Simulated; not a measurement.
Consider Os in the hcp (Mg type) structure (space group P6_3/mmc, No. 194; a = 2.7290 Å, c = 4.3091 Å; relaxed with 0.1 eV smearing). Axes: x lies along a and z along c of the hexagonal cell.

All numbers come from PBEsol/PAW, scalar-relativistic without spin-orbit coupling.

The change: every lattice vector is stretched by 2.50 %; the atoms relax in the strained cell.

### Question
Predict the stress tensor and what it implies for the stiffness.

### Answer
Stress of the strained cell less that of the base (GPa, compression positive):
```
  -26.2     0.0     0.0
    0.0   -26.2     0.0
    0.0     0.0   -28.0
```

Then B = −ΔP/(ΔV/V₀) with ΔV/V₀ = 0.0769 gives secant stiffness values (nonlinear terms included at this strain): B (at held cell shape, above the free-shape value) ≈ 348 GPa.

As a check, the harmonic strain energy −½ V₀ Δσ:ε is 87 meV/atom; the computed energy rise is 96 meV/atom.

Stability against distortions was not tested. The final runs are not spin-polarised.
